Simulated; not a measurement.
Surface: beta-cristobalite SiO2(111) with single silanols, 2x2 cell, lowest Si atoms H-capped and held; cell 10.3 x 10.3 Å at 60°; in-plane lattice constant set by hand; about 7 Å thick over the host's atoms, 24 atoms held. All values below come from PBE-D3(BJ) (plane waves to 420 eV, PAW). Sampling: 1x1x1 k points. The slab states were run without spin polarisation. No Hubbard U. A thicker slab, a larger cell or a denser mesh can move such energies by a tenth of an eV or more. All energies are electronic energies at 0 K, without vibrations. Each state was relaxed from one prepared geometry.

One H2O a cell is brought to the surface left by an earlier step (MoF6 exchanges a ligand with a surface O-H group and HF forms), after HF has left. Relaxed result near the molecule:

| atom | x (Å) | y (Å) | z (Å) |
|---|---|---|---|
| O(28) | 11.071 | 5.202 | 7.497 |
| H(49) | 10.037 | 0.310 | 9.873 |
| O(50) | 7.730 | 4.241 | 9.164 |
| O(52) | 12.851 | 4.213 | 9.224 |
| H(53) | 12.124 | 3.807 | 9.723 |
| O(54) | 9.904 | 8.720 | 9.207 |
| H(55) | 10.044 | 7.834 | 9.573 |
| Mo(a0) | 8.679 | 4.227 | 10.722 |
| F(a2) | 9.783 | 4.287 | 12.233 |
| F(a3) | 10.082 | 3.247 | 9.916 |
| F(a4) | 7.410 | 5.171 | 11.652 |
| F(a5) | 7.977 | 2.621 | 11.291 |
| F(a6) | 9.539 | 5.814 | 10.205 |
| O(d0) | 7.993 | 3.580 | 14.555 |
| H(d1) | 8.123 | 2.760 | 15.056 |
| H(d2) | 8.878 | 3.804 | 14.227 |

**Question.** What is the adsorption energy against the free H2O and the slab before, and how much of it is dispersion?

**Answer.** -0.09 eV (negative: bound); the D3 term gives -0.04 eV of it. Its closest contacts to the rest of the cell: H(d2)...F(a2) 2.24 Å, O(d0)...F(a2) 3.02 Å, H(d2)...F(a4) 3.26 Å.

The cristobalite slab is an idealised model of a hydroxylated silica surface, not a relaxed bulk phase.
